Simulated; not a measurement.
## O on the 1x1 (110) surface of 3C silicon carbide (cut with top plane C + Si), one in a 2x2 cell, started at the site 'over Si at depth 1.5 Å'

Level of theory: PBE (plane waves to 420 eV, PAW).

Model: 49-atom slab, 7.7 Å thick at the start under the adsorbate (thin: gaps and levels are the slab's own), 3x3x1 mesh, Fermi-Dirac 0.01 eV, dipole correction, 24 atoms held, the rest relaxed; held to the start's symmetry, so lower structures may exist; spin-polarised, no spin-orbit, no U, no dispersion correction. The starting moment vanished. At the end it is bonded to C. In PBE it is, or lies within 0.03 eV of, the lowest of the starts that converged.

| Item | Value |
|---|---|
| adsorption energy against ½ O2(g) | -1.86 eV |
| change of the step from the bottom to the top vacuum level, against the clean slab | 0.27 eV |
| energy released by relaxation | 0.65 eV |
| height of the binding atom over the mean of the host atoms within 0.3 Å of the top one | 0.795 Å |
| magnetic moment of the cell | 0.00 μB |
| nearest host atoms of the binding atom | C at 1.34 Å, Si at 2.47 Å, Si at 2.78 Å |
| largest move of a host atom | 0.23 Å |
| cost | around 12 core-minutes (rough) |

A negative adsorption energy means that the adsorbate is more stable on the surface than in its reference.
